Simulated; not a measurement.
Consider a (001) superlattice of 2 double layers of HgSe and 14 of HgTe (both in the zinc blende type), in-plane lattice that of HgTe; the cell holds Hg16Se2Te14.

These are PBE (plane waves to 420 eV, PAW) values and carry that method's errors. No spin–orbit coupling; with elements this heavy it can move edges by tenths of an eV. Its k-point mesh 7×7×1, Fermi–Dirac width 0.01 eV.

Q: Predict its period and gap.

A: 
| Property | Value |
|---|---|
| period | 52.19 Å |
| in-plane lattice vector | 4.705 Å |
| strain of bulk HgSe held on this lattice, in plane and along the normal | +6.28 %, then -9.41 % |
| PBE gap of the superlattice over the mesh and listed points off it | under 0.05 eV |
